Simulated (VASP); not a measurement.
NbN: stress against strain

NbN (rock salt, Fm-3m, 10.484 Å³/atom and stress up to 0.05 GPa in the relaxed cell, cube axes along x, y and z) under a strain ε along a cube axis (axis z), the other axes held. PBEsol in VASP (plane waves, PAW), 600 eV, 18×18×18 Γ-centred mesh, Methfessel-Paxton smearing 0.10 eV; ions are relaxed, or left where forces stay under 0.02 eV/Å, within the symmetry of each cell. Stress is positive for a compressed cell.

Here s stands for strain and y for stress zz.

| strain (%) | stress zz (GPa) |
|---|---|
| -1.50 | 11.53 |
| -1.00 | 7.38 |
| -0.50 | 3.55 |
| 0.00 | -0.05 |
| 0.50 | -3.42 |
| 1.00 | -6.61 |
| 1.50 | -9.67 |
| 3.00 | ? |

Taking a straight line for y over the 7 complete rows: Means: s 0, y 0.387. About the means, the sum of products is -49.275 and the sum of squares of s is 7.0000; the slope is their ratio. Least squares gives y = 0.387 - 7.0393·s. Residuals (row less fit): 0.584, -0.046, -0.357, -0.437, -0.287, 0.042, 0.502; standard error 0.447 (degrees of freedom: 5). The slope gives the elastic constant C11 = about 700 GPa.

Question: What does the fit predict for y at s = 3.00, and how far is the calculated value from it?

Answer: y = 0.387 - 7.0393 × 3.0 = -20.731 GPa. The calculation gives -17.83 GPa, 2.901 GPa above the prediction (9.9 % of the range of y in the table). The row lies outside the fitted rows, so this is an extrapolation. From the scatter of the fitted rows alone, a prediction at this place has a standard error of 0.696 GPa, so the miss is 4.2 times that.

A polynomial of degree 2 through the 12 other runs of the series gives -17.23 there, so most of the miss is curvature that the fit leaves out. In a metal these values are sensitive to mesh and smearing; energies are taken to zero smearing, stresses follow the free energy. The runs aren't spin-polarised. NbN is here the cubic δ form, which competes with hexagonal ones. For NbN: vASP warned that the highest band is occupied, so more bands are needed. Rows are the converged runs of the series near zero and its far end, less any whose ions stayed unrelaxed beside relaxed ones; series whose fitted rows scatter by over a few per cent of the range, as at a crossing or softening among them, aren't shown in this form. Most that stay on the fit to the last digits aren't either.
